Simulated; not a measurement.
## The (10-10) surface of wurtzite GaN in its 1x1 cell (cut with top plane Ga + N, bottom plane Ga + N), outermost plane spacing 0.93 Å in the ideal cut

Method: HSE06, at the PBE geometry (plane waves to 420 eV, PAW).

Model: 20-atom slab, Ga10N10, 12.1 Å thick at the start, 5x3x1 mesh, Fermi-Dirac 0.025 eV, dipole correction, single point; on the structure that PBE left under its start's symmetry; no spin, no spin-orbit, no U.

* **surface energy (mean of both faces)**: 1.72 J/m²
* **ionisation potential (bulk valence edge below the top vacuum level)**: 6.44 eV
* **electron affinity (the ionisation potential less the bulk band gap)**: 3.50 eV
* **cost**: about 21 core-minutes (a rough figure)
